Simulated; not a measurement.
AlAs under load (space group I-4m2), r2SCAN with spin-orbit coupling, rigid bands. Condition of this run: uniaxial stress zz = 2 GPa (compression positive) (the target of the relaxation). Band gap 1.51 eV, N_c = 6.03e18 cm⁻³ and N_v = 6.92e18 cm⁻³ at 300 K, conductivity masses along x (a = (0.00, 2.86, 2.76) Å; b = (2.86, 0.00, 2.76) Å; c = (2.86, 2.86, 0.00) Å) of 0.267 mₑ (electrons) and 0.559 mₑ (holes). Take k_BT = 0.02585 eV.

Q: Find the intrinsic carrier density and the intrinsic Fermi level.

A: n_i = √(N_c N_v) exp(−E_g/2k_BT) = 6.46e18 × exp(−29.20) = 1.3e6 cm⁻³. The level lies (k_BT/2) ln(N_v/N_c) = 2 meV from mid-gap (positive towards the conduction band). Each 0.1 eV added to the gap lowers n_i by a factor of 6.9.

Q: What built-in voltage has an abrupt junction with N_A = 1e17 and N_D = 1e18 cm⁻³, all dopants ionised?

A: V_bi = E_g/e − (k_BT/e) ln(N_c N_v/(N_A N_D)) = 1.51 − 0.02585 × 6.03 = 1.35 V, for the computed gap.

Q: What thermal injection velocity √(2k_BT/πm) limits a ballistic channel along the direction named?

A: 1.04e7 cm/s for electrons and 7.20e6 cm/s for holes, a ratio of √(m_h/m_e) = 1.45, for dilute carriers.

Rigid bands with the computed gap; masses take one relaxation time for all states.
